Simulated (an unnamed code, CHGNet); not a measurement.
**GaSe (P-6m2, No. 187): properties by level of theory**

```csv
level (code),lattice parameter a (Å),c axis length (Å)
CHGNet-r²SCAN (CHGNet),3.780,15.970
LDA (unnamed code),3.714,15.639
PBE (unnamed code),3.815,18.146
PBEsol (unnamed code),3.747,16.337
```

Caveats: the PBE cell is over a tenth larger than the published one, mostly along c, since PBE without a dispersion correction misses the van der Waals attraction between the GaSe layers. The unnamed code's density-functional and Hartree–Fock values are scalar-relativistic unless marked +SOC, with PAW data made under PBE.

Computed values are for the static lattice.

The unnamed code is an electronic-structure program.
